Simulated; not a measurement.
MoGe₂ (I4/mmm, No. 139, 3 atoms in the cell; start mp-10201): lattice parameter a by level of theory

No measured value is used here.

Task: Put these levels in order of the lattice parameter a that they give for MoGe₂ (I4/mmm, No. 139, 3 atoms in the cell; start mp-10201), smallest first: PBE, PBE-D3(BJ), r²SCAN, r²SCAN+rVV10.

Result: PBE-D3(BJ) (3.298 Å), r²SCAN+rVV10 (3.309 Å), r²SCAN (3.319 Å), PBE (3.336 Å)

r²SCAN, PBE, r²SCAN+rVV10, PBE-D3(BJ): the relaxation could not lower the start's symmetry, so the cell can be a saddle point above a distorted one. Cutoffs differ between the levels. The program's density-functional and Hartree–Fock values are scalar-relativistic unless marked +SOC, with PAW data made under PBE.

A start named mp-… is a Materials Project structure, which need not be a measured phase.
